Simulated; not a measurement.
# A computed series for InP: response to strain

The parent structure is InP in the zinc blende structure (space group F-43m, No. 216; a = 5.878 Å).

Strains are applied to the cell and any free atomic positions relax.

Method: Kohn–Sham DFT with the PBEsol functional, run with PAW and 420 eV plane waves, no SOC.

Notes on the quantities. energy relative to the base: free energy F.

| isotropic strain (%) | energy relative to the base (meV/atom) |
|---|---|
| -3 | 47.8 |
| -2.5 | 32.6 |
| -2 | ? |
| -1.5 | 11.3 |
| -0.5 | 1.2 |
| 0 | 0.0 |
| 1 | 4.6 |
| 2 | 17.7 |
| 2.5 | 27.2 |

### Question
Fit ΔE = Aε² + Bε³ (ε in %) to the rows shown and predict the withheld row.

### Answer
Least squares on the printed values gives A = 4.78 and B = -0.17 meV/atom (largest residual 0.1 meV/atom); this predicts 20.5 meV/atom, and the run gives 20.5 meV/atom, in agreement.

No phonon test of stability was made.
